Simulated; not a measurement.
We look at the formation energy of Cs4Si23 (Pm-3n) from the elements. Reaction: 4 Cs (bcc) + 23 Si (diamond) → Cs4Si23 (Pm-3n). A negative value means that the right-hand side lies lower. The value is per atom of the solid.

Cs4Si23 (Pm-3n), 54 atoms in the cell; this is a structure built by hand that this text hasn't matched to a measured one, k-point mesh 4×4×4 on the run's own vectors.
```
Cs4Si23
1.0
   10.50080     0.00000     0.00000
    0.00000    10.50080     0.00000
    0.00000     0.00000    10.50080
Cs Si
8 46
Direct
  0.00000   0.00000   0.00000
  0.50000   0.50000   0.50000
  0.25000   0.50000   0.00000
  0.00000   0.75000   0.50000
  0.75000   0.50000   0.00000
  0.00000   0.25000   0.50000
  0.50000   0.00000   0.75000
  0.50000   0.00000   0.25000
  0.25000   0.00000   0.50000
  0.50000   0.75000   0.00000
  0.75000   0.00000   0.50000
  0.50000   0.25000   0.00000
  0.00000   0.50000   0.75000
  0.00000   0.50000   0.25000
  0.18531   0.18531   0.18531
  0.31469   0.68531   0.68531
  0.81469   0.81469   0.18531
  0.68531   0.31469   0.68531
  0.18531   0.81469   0.81469
  0.31469   0.31469   0.31469
  0.81469   0.18531   0.81469
  0.68531   0.68531   0.31469
  0.81469   0.81469   0.81469
  0.68531   0.31469   0.31469
  0.18531   0.18531   0.81469
  0.31469   0.68531   0.31469
  0.81469   0.18531   0.18531
  0.68531   0.68531   0.68531
  0.18531   0.81469   0.18531
  0.31469   0.31469   0.68531
  0.00000   0.30568   0.12136
  0.19432   0.50000   0.62136
  0.00000   0.69432   0.12136
  0.80568   0.50000   0.62136
  0.00000   0.69432   0.87864
  0.19432   0.50000   0.37864
  0.00000   0.30568   0.87864
  0.80568   0.50000   0.37864
  0.12136   0.00000   0.30568
  0.62136   0.19432   0.50000
  0.12136   0.00000   0.69432
  0.62136   0.80568   0.50000
  0.87864   0.00000   0.69432
  0.37864   0.19432   0.50000
  0.87864   0.00000   0.30568
  0.37864   0.80568   0.50000
  0.50000   0.62136   0.80568
  0.30568   0.12136   0.00000
  0.50000   0.62136   0.19432
  0.69432   0.12136   0.00000
  0.50000   0.37864   0.19432
  0.30568   0.87864   0.00000
  0.50000   0.37864   0.80568
  0.69432   0.87864   0.00000
```

Cs (bcc, Im-3m), 1 atom in the cell, k-point mesh 14×14×14 on the run's own vectors. Conventional cell: a = b = c = 6.1546 Å, α = β = γ = 90.00°.

Si (diamond, Fd-3m), 2 atoms in the cell, k-point mesh 10×10×10 on the run's own vectors. Conventional cell: a = 5.470 Å, b = 5.470 Å, c = 5.470 Å, α = 90.00°, β = 90.00°, γ = 90.00°.

Computed with an electronic-structure code (plane waves, PAW), the program's default PAW set, cutoff 420 eV, 500 eV for r2SCAN. The structures are at rest with PBE; other levels are single points on them, but for the rows marked own geometry. Neutral cells; Fermi-Dirac smearing of at most 0.10 eV in the solids, energies taken to zero width. The lattices are those relaxed with PBE, so at other levels the solids can be strained, which adds to the spread. Larger cells are relaxed from a start prepared with the learned potential CHGNet, on a coarser mesh till forces fall under 0.03 eV/Å, which some starts already meet. A dispersion term (D3(BJ), or D4 for r2SCAN) was computed beside these levels and is taken off wherever the name lacks it. No zero-point or thermal terms. Cells are local rest points, mostly with their start's symmetry. The runs are scalar-relativistic, without spin-orbit coupling.

Levels: PBE, PBE+D3(BJ), LDA, PBEsol, r2SCAN, r2SCAN (own geometry).

Problem. Do the levels agree on the sign?

Solution. uphill: PBE (0.04), r2SCAN (0.03), r2SCAN (own geometry) (0.03); too close to call: PBE+D3(BJ) (-0.01); downhill: LDA (-0.05), PBEsol (-0.03) (values in eV/atom; within 0.02 eV/atom of zero counts as too close to call). The levels shown span 0.09 eV/atom, from LDA (-0.05) to PBE (0.04). They disagree on the sign.

The program is a first-principles code.
